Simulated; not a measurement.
Base system: TiAl (space group P4/mmm, No. 123; a = 2.8129 Å, c = 4.0584 Å). Axes: x, y, z lie along a, b, c of the conventional cell.

Calculations: Kohn–Sham DFT with the r2SCAN functional, run with PAW and 500 eV plane waves, spin-orbit coupling left out.

Base values:

The pressure is 0.0 GPa. The shortest interatomic distance is 2.813 Å.

Perturbation: biaxial strain −2.66 %, plane normal [001], relaxed out of plane (Cartesian); in-plane vectors clamped, the third vector and the atoms free.

How does this affect the pressure?

The pressure (mean of the normal stresses, compression positive) goes from zero to 3.8 GPa; the shortest interatomic distance, which lies in the plane, follows the imposed strain and falls by 0.075 Å (2.813 Å → 2.738 Å).

Whether these cells are dynamically stable was not tested. All final runs are without spin polarisation.
